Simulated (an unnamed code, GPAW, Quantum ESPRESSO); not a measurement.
# SrMg₆Sn (Amm2, 8 atoms in the cell) computed with different codes at matched settings

Self-consistent single point.

```xyz
8
Lattice="5.2594 0.0000 0.0000 0.0000 3.2787 6.0624 0.0000 -3.2787 6.0624" Properties=species:S:1:pos:R:3 pbc="T T T"
Sr     2.6297     0.0000     8.1344
Mg     2.6297     1.6481     5.0757
Mg     2.6297    -1.6481     5.0757
Mg     0.0000     1.6959     6.9835
Mg     0.0000    -1.6959     6.9835
Mg     0.0000     0.0000     4.0532
Mg     0.0000     0.0000    10.2166
Sn     2.6297     0.0000     1.9764
```

Shared settings, as the unnamed code writes them: kpoints.mp_grid.grid = 4 3 3; scf.occupations.method = fermi_dirac; scf.occupations.width = 0.1 eV. Potentials and cutoffs stand in the table.

```tsv
code	model	pressure (GPa)	largest force (eV/Å)	cutoff
unnamed code	PBEsol, PAW files made with PBE	-1.04	0.181	420 eV
GPAW	PBEsol, GPAW PAW datasets PBEsol (made by gpaw-setup)	-0.97	0.184	850 eV
Quantum ESPRESSO	PBEsol, GBRV 1.5 ultrasoft (PBESOL) pseudopotentials	-1.06	0.182	40 Ry
```

Size of the force on each atom (eV/Å): Sizes of forces hide their directions.

| code | Sr1 | Mg2 | Mg3 | Mg4 | Mg5 | Mg6 | Mg7 | Sn8 |
|---|---|---|---|---|---|---|---|---|
| unnamed code | 0.046 | 0.042 | 0.042 | 0.099 | 0.099 | 0.181 | 0.031 | 0.071 |
| GPAW | 0.046 | 0.042 | 0.042 | 0.110 | 0.110 | 0.184 | 0.044 | 0.075 |
| Quantum ESPRESSO | 0.046 | 0.042 | 0.042 | 0.099 | 0.099 | 0.182 | 0.031 | 0.072 |

The spread over the programs that give each value: pressure within 0.09 GPa; largest force within 0.003 eV/Å.

The unnamed code's pressure is given at a fixed set of plane waves, as the other plane-wave codes print theirs.

On the base mesh (3 3 3) the same programs gave: the unnamed code pressure -0.99 GPa; Quantum ESPRESSO pressure -1.01 GPa; GPAW pressure -0.95 GPa. The forces depend far more on the mesh: GPAW's largest force was 0.284 eV/Å on 3 3 3, against 0.184 eV/Å on 4 3 3. The forces above thus compare the codes at one mesh and aren't converged in k-points.

The starting cell comes from a database of computed structures (which also holds hypothetical and non-ambient phases and stackings), without a prior relaxation at this level.

Left out of this page: CP2K and SIESTA (unsound by tests on forces, stress, charge or solver warnings).

Keys are those of the unnamed code.
